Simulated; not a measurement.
Habitual settings against a tight run: SiC (P6_3mc, 8 atoms in the cell)

Self-consistent single point.

```
CELL_PARAMETERS angstrom
      3.13134     0.00000     0.00000
     -1.56567     2.71182     0.00000
      0.00000     0.00000    10.25120
ATOMIC_POSITIONS crystal
  Si 0.00000 0.00000 0.00000
  Si 0.00000 0.00000 0.50000
  Si 0.66667 0.33333 0.75018
  Si 0.33333 0.66667 0.25018
  C  0.00000 0.00000 0.81216
  C  0.00000 0.00000 0.31216
  C  0.66667 0.33333 0.56329
  C  0.33333 0.66667 0.06329
```

Method of the run: revPBE, harder PAW files (source: dft) made with PBE (plane waves).

Base settings: basis.ecutwfc = 820 eV; kpoints.mp_grid.grid = 10 10 3; hamiltonian.xc = revpbe; hamiltonian.pseudopotentials = {kind: paw, source: dft}; scf.occupations.method = fermi_dirac; scf.occupations.width = 0.1 eV.

Tight run (finer mesh or higher cutoff; not a proven limit): basis.ecutwfc: 820 eV → 1150 eV; kpoints.mp_grid.grid: 10 10 3 → 14 14 5; scf.convergence.dr2_threshold: default (1e-07 eV) → 1e-09 eV. It gave gap on the k-point mesh 2.20 eV; pressure -4.87 GPa; largest force (vector length) 0.319 eV/Å.

Quick runs, as changes from the base:
- A: the base itself
- B: kpoints.mp_grid.grid: 10 10 3 → 4 4 4; hamiltonian.xc: revpbe → lda [LDA (PW92)]
- C: basis.ecutwfc: 820 eV → 410 eV; kpoints.mp_grid.grid: 10 10 3 → 8 8 8; scf.occupations.width: 0.1 eV → 0.136 eV
- D: basis.ecutwfc: 820 eV → 410 eV; kpoints.mp_grid.grid: 10 10 3 → 4 4 4; scf.occupations.width: 0.1 eV → 0.5 eV
- E: basis.ecutwfc: 820 eV → 575 eV; kpoints.mp_grid.grid: 10 10 3 → 8 8 8; scf.occupations.method: fermi_dirac → methfessel_paxton; scf.occupations.width: 0.1 eV → 0.2 eV; scf.convergence.dr2_threshold: default (1e-07 eV) → 0.001 eV
- F: basis.ecutwfc: 820 eV → 490 eV; kpoints.mp_grid.grid: 10 10 3 → 6 6 6; hamiltonian.xc: revpbe → lda; scf.occupations.width: 0.1 eV → 0.136 eV [LDA (PW92)]
- G: kpoints.mp_grid.grid: 10 10 3 → 2 2 2; hamiltonian.xc: revpbe → b3lyp [B3LYP]
- H: kpoints.mp_grid.grid: 10 10 3 → 3 3 3; hamiltonian.xc: revpbe → hse06 [HSE06]

Energies are extrapolated to zero smearing width, which holds to low order in the width alone.

Dashes: energy of B, F, G, H, another energy zero; count of G, H, another kind of functional, whose work the count does not hold.

Gaps are read on each run's own mesh, which may miss the band edges.

† marks runs with another functional, U, potentials or spin treatment: their distance from the tight run is not a convergence error alone.

The count of work is k-points × plane waves × bands × iterations; it is no time. 

Pressures in the table are the program's without its Pulay estimate, at a fixed set of plane waves; the tight run's value above holds the estimate.

The starting cell was generated: these elements placed on a structure prototype, without a prior relaxation; it need not be a known phase or ordering of this composition. Its lattice was rescaled by a random factor within 2.5 % of one. In the base run, with a pressure of about -5 GPa the cell is away from its equilibrium volume at this level.

| run | energy less tight (meV/atom) | pressure less tight (GPa) | largest miss in a force vector (eV/Å) | gap on the mesh less tight (eV) | count of work / tight |
|---|---|---|---|---|---|
| A | 0.2 | 0.00 | 0.000 | 0.000 | 0.19 |
| B† | – | -9.23 | 0.035 | -0.090 | 0.091 |
| C | 119.4 | -6.55 | 0.005 | -0.026 | 0.12 |
| D | 163.4 | -6.22 | 0.045 | -0.032 | 0.033 |
| E | 7.3 | -0.75 | 0.002 | -0.004 | 0.15 |
| F† | – | -12.27 | 0.007 | -0.073 | 0.087 |
| G† | – | 0.15 | 0.336 | 1.484 | – |
| H† | – | -6.14 | 0.141 | 1.672 | – |

Among the runs at the tight run's level, the energy misses run from 0.2 to 163.4 meV/atom.

Keys are those of the program.
